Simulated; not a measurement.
The complex Cu vacancy + Mg on the Cu site in fcc Cu (the Cu site; Cu 2.57 Å away) and its isolated parts, neutral cells.

Calculation: PBE, PAW (plane waves to 420 eV). Set-up: 32-site cell; 6×6×6 shifted k-points; no Hubbard U; energies good to tenths of an eV; the relaxation kept the symmetry of the starting site.

```tsv
defect	charge	E_f, elements as references (eV)
Cu vacancy	0	1.11
Mg on the Cu site	0	-0.10
```

Question: Is the complex bound, and by how much?

Answer: The complex has E_f = 0.83 eV: 1.11 + -0.10 − (0.83) = 0.18 eV, within the error of this cell, so no clear binding.
